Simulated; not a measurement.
A stack in vacuum: hBN (√7×√7) on GaSe (√3×√3), twisted by 10.9° (layers strained to one cell).

The numbers are results of PBE+D3(BJ) (plane waves to 420 eV, PAW), not measurements. Scalar-relativistic, without spin–orbit coupling; PBE gaps are too small against experiment. Its k-point mesh 6×6×1, Fermi–Dirac width 0.01 eV. A dipole correction is on.

Question: Predict its spacing, binding, gap and band alignment.

Answer: 
- gap between facing atomic planes: 3.43 Å
- step of the vacuum level across the stack (top less bottom): -0.19 eV
- in-plane strain of hBN against the same sheet relaxed alone: -1.6 %
- interaction energy of the frozen layers: -15.9 meV/Å²
- interaction energy without the D3 term at this geometry: +3.0 meV/Å²
- PBE gap over the mesh and listed points off it: 2.05 eV
- valence and conduction edges under the vacuum level of the lower face: 5.82 and 3.77 eV
- valence and conduction offsets, upper less lower, from the shift of the potential inside the sheets: -0.12 and +2.46 eV
- pair of offsets from the separate layers' vacuum levels: +0.09 and +2.68 eV
- alignment: type I (straddling)
